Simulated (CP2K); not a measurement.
A short convergence ladder for CsPbI3 (P4mm, 5 atoms in the cell)

```
CELL_PARAMETERS angstrom
      6.25855     0.00000     0.00000
      0.00000     6.25855     0.00000
      0.00000     0.00000     6.25855
ATOMIC_POSITIONS crystal
  Cs 0.00000 0.00000 0.00799
  Pb 0.50000 0.50000 0.50000
  I  0.50000 0.00000 0.50000
  I  0.00000 0.50000 0.50000
  I  0.50000 0.50000 0.00000
```

Base method: PBE, GPW, DZVP-MOLOPT-SR-GTH basis, GTH-PBE potentials (GTH_POTENTIALS) (CP2K).

Base settings: CUTOFF = 500 Ry; REL_CUTOFF = 50 Ry; SMEAR/METHOD = FERMI_DIRAC; ELECTRONIC_TEMPERATURE = 116.05 K; KPOINTS/SCHEME = MONKHORST-PACK 2 2 2; GAMMA_CENTERED = T; XC_FUNCTIONAL = PBE; Cs/BASIS_SET = DZVP-MOLOPT-SR-GTH-q9; Cs/POTENTIAL = GTH-PBE-q9; Pb/BASIS_SET = DZVP-MOLOPT-SR-GTH-q4.

**The setting basis**

Level: DFT PBE, GPW, TZV2P-MOLOPT-PBE-GTH basis, GTH-PBE potentials (POTENTIAL_UZH).

Moved along: ADDED_MOS, Cs/BASIS_SET, Pb/BASIS_SET, I/BASIS_SET.

The second cell is the first with its lattice scaled by 0.98.

The mesh stays at the base's, so the ladder's end is converged at best in this setting alone.

The sets are ordered by size and need not be nested. The potentials change with the family: the MOLOPT-SR-GTH rows use those of GTH_POTENTIALS, the MOLOPT-PBE-GTH rows those of POTENTIAL_UZH. Differences between the two families can therefore come from the potentials as well as from the basis.

Only quantities that move along the ladder and can be compared are tabulated; the gap is left out on so coarse a mesh.

| basis (functions) | energy of the compressed cell less the first (meV/atom) | pressure (GPa) | largest difference of a force vector from the last step's (eV/Å) |
|---|---|---|---|
| SZV-MOLOPT-SR-GTH-q4; SZV-MOLOPT-SR-GTH-q7; SZV-MOLOPT-SR-GTH-q9 (21) | 86.53 | 3.78 | 0.013 |
| DZVP-MOLOPT-PBE-GTH-q4; DZVP-MOLOPT-PBE-GTH-q7; DZVP-MOLOPT-PBE-GTH-q9 (66) | 66.07 | 2.81 | 0.002 |
| DZVP-MOLOPT-SR-GTH-q4; DZVP-MOLOPT-SR-GTH-q7; DZVP-MOLOPT-SR-GTH-q9 (66) | 57.82 | 2.42 | 0.001 |
| TZVP-MOLOPT-PBE-GTH-q4; TZVP-MOLOPT-PBE-GTH-q7; TZVP-MOLOPT-PBE-GTH-q9 (86) | 63.89 | 2.72 | 0.003 |
| TZVP-MOLOPT-SR-GTH-q4; TZVP-MOLOPT-SR-GTH-q7; TZVP-MOLOPT-SR-GTH-q9 (86) | 58.53 | 2.46 | 0.001 |
| TZV2P-MOLOPT-SR-GTH-q4; TZV2P-MOLOPT-SR-GTH-q7; TZV2P-MOLOPT-SR-GTH-q9 (111) | 57.98 | 2.43 | 0.001 |
| TZV2P-MOLOPT-PBE-GTH-q4; TZV2P-MOLOPT-PBE-GTH-q7; TZV2P-MOLOPT-PBE-GTH-q9 (139) | 60.75 | 2.56 | 0.000 |

Coarsest basis (functions) that holds the pressure within 1 GPa of the last step, with all finer ones: DZVP-MOLOPT-PBE-GTH-q4; DZVP-MOLOPT-PBE-GTH-q7; DZVP-MOLOPT-PBE-GTH-q9 (66); the step before is off by 1.2 GPa.

Coarsest basis (functions) that holds the energy of the compressed cell less the first within 2 meV/atom: not settled: the last two steps still differ by 2.8 meV/atom, over half the tolerance, so the ladder does not show it.

Coarsest basis (functions) that holds the forces within 0.01 eV/Å of the last step, with all finer ones: DZVP-MOLOPT-PBE-GTH-q4; DZVP-MOLOPT-PBE-GTH-q7; DZVP-MOLOPT-PBE-GTH-q9 (66); the step before is off by 0.013 eV/Å.

On the base run: the starting cell has typed, rounded lattice constants, without a prior relaxation at this level. Its lattice was rescaled by up to half a per cent. One atom was moved a little off its site on purpose. Values carry the incompleteness of an atom-centred basis.
